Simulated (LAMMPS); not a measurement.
Film growth with the substrate temperature varied; first case: 160 S and 160 Zn atoms arriving one at a time, 3 ps apart with 0.2 eV each, on 1064 Å² of the (001) face of ZnS (zinc blende) held at 400 K.

Model: classical MD, pair style sw, file CdTeZnSeHgS0.sw (LAMMPS).

| T (K) | crystalline share | film | roughness | height | below the old surface |
|---|---|---|---|---|---|
| 400 | 0.74 | crystalline | 1.6 Å | 7.0 Å | 1 of 320 |
| 700 | 0.82 | crystalline | 1.4 Å | 6.6 Å | 1 of 319 |
| 1000 | 0.95 | crystalline | 1.5 Å | 6.4 Å | 3 of 320 |
| 1300 | 0.98 | crystalline | 1.7 Å | 5.9 Å | 20 of 309 |

Caution: growth rates of MD are many orders above those of real deposition.

Caution: the face is polar, and the species on top of the substrate isn't recorded.

Caution (row 1300): in nature zinc blende ZnS gives way to wurtzite near this temperature, and short runs keep a crystal in its starting form.
